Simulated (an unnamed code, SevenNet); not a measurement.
**How the lattice parameter a of spinel CdAl₂O₄ moves with the method**

No measured value is used here.

### Question
Put these levels in order of the lattice parameter a that they give for spinel CdAl₂O₄, smallest first: LDA (unnamed code), PBE-D3(BJ) (unnamed code), PBEsol (unnamed code), SevenNet-l3i5.

### Answer
LDA (8.295 Å), PBEsol (8.380 Å), PBE-D3(BJ) (8.410 Å), SevenNet-l3i5 (8.472 Å)

Cutoffs differ between the levels. The unnamed code's density-functional and Hartree–Fock values are scalar-relativistic unless marked +SOC, with PAW data made under PBE.

Machine-learned potentials (SevenNet-l3i5) are trained on DFT data: a solid inside that data is no test of them.
